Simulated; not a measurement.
Consider HfO₂ (space group P4_2/nmc, No. 137).

```yaml
crystal:
  lattice:
    - [3.57678, 0.00000, 0.00000]
    - [0.00000, 3.57678, 0.00000]
    - [0.00000, 0.00000, 5.20264]
  atoms:
    - { symbol: Hf, position: [0.00000, 0.00000, 0.00000] }
    - { symbol: Hf, position: [0.50000, 0.50000, 0.50000] }
    - { symbol: O, position: [0.00000, 0.50000, 0.19616] }
    - { symbol: O, position: [0.00000, 0.50000, 0.69616] }
    - { symbol: O, position: [0.50000, 0.00000, 0.30384] }
    - { symbol: O, position: [0.50000, 0.00000, 0.80384] }
```

The other end (x = 1) is ZrO$_{2}$ (space group P4_2/nmc, No. 137): 11.30 Å³/atom, gap 4.60 eV; this end may not be an ambient phase.

Level of theory: r2SCAN, no SOC.

Zr replaces a fraction x of Hf; each row is one arrangement (x, atoms in the cell, starting space group or random), fully relaxed.

One change was made to it. Results:

| quantity | base | after |
|---|---|---|
| gap character (in this cell's own zone, which can be folded) | – | indirect, Y → Γ |
| band gap | 5.27 eV | 4.85 eV |
| volume per atom | 11.09 Å³ | 11.20 Å³ |

Task: Name the change that was made.
A. x(Zr) = 0.5, 12 atoms, Pban
B. x(Zr) = 0.75, 12 atoms, Pmm2
C. x(Zr) = 0.25, 12 atoms, Pmm2
D. x(Zr) = 0.25, 12 atoms, P-4m2

Result: A, x(Zr) = 0.5, 12 atoms, Pban. For comparison, the band gap in the other runs: x(Zr) = 0.25, 12 atoms, Pmm2 gives 5.02 eV; x(Zr) = 0.25, 12 atoms, P-4m2 gives 4.94 eV; x(Zr) = 0.75, 12 atoms, Pmm2 gives 4.71 eV.

These are small ordered cells, not random alloys; other orderings at the same x differ. Spin-orbit coupling, missing from the scalar runs, can matter with Hf. No phonon test of stability was made. This is not the structure that HfO2 has at room temperature and ambient pressure. This is not the structure that ZrO2 has at room temperature and ambient pressure. k-point labels follow each cell's own Brillouin zone.
